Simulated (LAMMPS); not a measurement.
System: a slab of Fe (bcc) cut on the (-2-13) plane, one half shifted rigidly along [111] of the cubic cell, atoms relaxed along the normal alone.

Computed with classical force field (static), pair style eam/cd, file FeCr.cdeam; code LAMMPS.

```
shift along [111], in periods of 2.473 Å  γ (mJ/m²)
----------------------------------------  ---------
0.000                                         0.000
0.05556                                        36.5
0.1111                                          143
0.1667                                          298
0.2222                                          458
0.2778                                          575
0.3333                                          648
0.3889                                          702
0.4444                                          736
0.5000                                          746
0.5556                                          755
0.6111                                          748
0.6667                                          708
0.7222                                          621
0.7778                                          476
0.8333                                          303
0.8889                                          142
0.9444                                         35.9
1.000                                         0.000
```

The data show:
- largest energy on the line along [111]: 755 mJ/m²
